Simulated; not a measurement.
Take PbTe in the rock salt structure (space group Fm-3m, No. 225; a = 6.442 Å) as the base. Axes: x, y, z lie along the cube axes.

Modification: strain tensor (xx, yy, zz, yz, xz, xy) = (+0.16, −0.77, −1.16, +0.53, −0.24, −0.66) %, atoms relaxed at fixed cell.

Levels (PAW, earlier PAW set): PBEsol (420 eV, no SOC); r2SCAN (500 eV, no spin-orbit coupling).

The geometry is relaxed with PBEsol.

```
Item                          Result
--------------------------  --------
PBEsol pressure             0.86 GPa
PBEsol band gap              0.48 eV
PBEsol smallest direct gap   0.58 eV
```

Task: How does going to r2SCAN change the pressure, band gap and smallest direct gap?

Result: The pressure increases by 2.10 GPa (0.86 GPa → 2.96 GPa); the band gap grows by 0.335 eV (0.48 eV → 0.82 eV); the smallest direct gap rises by 0.33 eV, from 0.58 eV to 0.91 eV.

Single points use the geometry relaxed with PBEsol. Their cutoffs differ, which shifts pressures a little. Spin-orbit coupling, missing from the scalar runs, can matter with Pb and Te. No phonon test of stability was made.
